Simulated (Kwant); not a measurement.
Computed with Kwant: Hückel tight-binding model, one pz orbital an atom, one spin, coherent transport at 0 K. Conductance is in e²/h.

Model system: π system c1ccc2c(c1)c1ccccc1c1ccccc21 between two chain leads. The π system is taken as planar. Atoms are numbered from 0 in the order of the SMILES. Site energies (eV, carbon 0): [0.0, 0.0, 0.0, 0.0, 0.0, 0.0, 0.0, 0.0, 0.0, 0.0, 0.0, 0.0, 0.0, 0.0, 0.0, 0.0, 0.0, 0.0]. Bonds (i, j, β in eV): (0,1,-2.4) (1,2,-2.4) (2,3,-2.4) (3,4,-2.4) (4,5,-2.4) (4,6,-2.4) (6,7,-2.4) (7,8,-2.4) (8,9,-2.4) (9,10,-2.4) (10,11,-2.4) (11,12,-2.4) (12,13,-2.4) (13,14,-2.4) (14,15,-2.4) (15,16,-2.4) (16,17,-2.4) (5,0,-2.4) (11,6,-2.4) (17,12,-2.4) (17,3,-2.4). Leads: chains of hopping −3.6 eV, joined by −1.2 eV to atoms 0 and 1.

Site energies and bond integrals are typed Hückel values.

Sweep values stay those of the base run.

One input was changed, with this effect: transmission at E = 0 0.022 → 0.0014.

Which change was it?
A. contacts moved from atoms [0, 1] to [0, 9]
B. contacts moved from atoms [0, 1] to [0, 14]
C. contacts moved from atoms [0, 1] to [2, 7]
D. contacts moved from atoms [0, 1] to [0, 7]
E. contacts moved from atoms [0, 1] to [0, 13]
F. contacts moved from atoms [0, 1] to [2, 10]

F, contacts moved from atoms [0, 1] to [2, 10]
